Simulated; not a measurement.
# Zr, alloy series

Take Zr in the hcp (Mg type) structure (space group P6_3/mmc, No. 194; a = 3.231 Å, c = 5.173 Å) as the base.

The other end (x = 1) is Hf in the hcp (Mg type) structure (space group P6_3/mmc, No. 194): 22.54 Å³/atom, gap zero.

Hf replaces a fraction x of Zr; each row is one arrangement (x, atoms in the cell, starting space group or random), fully relaxed.

All numbers come from PBE (plane waves to 420 eV, PAW, spin-orbit coupling left out).

```tsv
variant	shortest interatomic distance	density
base	6.027 bohr	6.48 g/cm³
x(Hf) = 0.375, 8 atoms, Amm2	5.977 bohr	8.92 g/cm³
x(Hf) = 0.375, 8 atoms, Pmm2	[?]	8.92 g/cm³
x(Hf) = 0.625, 8 atoms, Pm	5.887 bohr	10.59 g/cm³
x(Hf) = 0.667, 6 atoms, C2/m	[?]	10.87 g/cm³
```

Question: Complete the table.

Answer: 
- x(Hf) = 0.375, 8 atoms, Pmm2, shortest interatomic distance: 5.967 bohr
- x(Hf) = 0.667, 6 atoms, C2/m, shortest interatomic distance: 5.906 bohr

These are small ordered cells, not random alloys; other orderings at the same x differ. No phonon test of stability was made. All final runs are without spin polarisation.

The program is a first-principles code.
